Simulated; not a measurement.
The reference is ZrO$_{2}$ in the fluorite structure (space group Fm-3m, No. 225; a = 5.1159 Å). Axes: x, y, z lie along the cube axes.

The values are results of PBE (plane waves to 420 eV, PAW, without spin-orbit coupling), not measurements.

Strains are applied to the cell and any free atomic positions relax.

One change was made to it. Results:

| quantity | base | after |
|---|---|---|
| pressure | 0.0 kbar | -77.9 kbar |
| smallest direct gap | 3.75 eV | 3.62 eV |
| band gap | 3.32 eV | 3.22 eV |

Name the change that was made.
A. isotropic strain +1.19 %
B. isotropic strain +5.38 %
C. tensor shear ε_yz = −2.16 %

A, isotropic strain +1.19 %. For comparison, the band gap in the other runs: isotropic strain +5.38 % gives 2.86 eV; tensor shear ε_yz = −2.16 % gives 3.31 eV.

Whether these cells are dynamically stable was not tested. This is not the structure that ZrO2 has at room temperature and ambient pressure.

The program is a first-principles code.
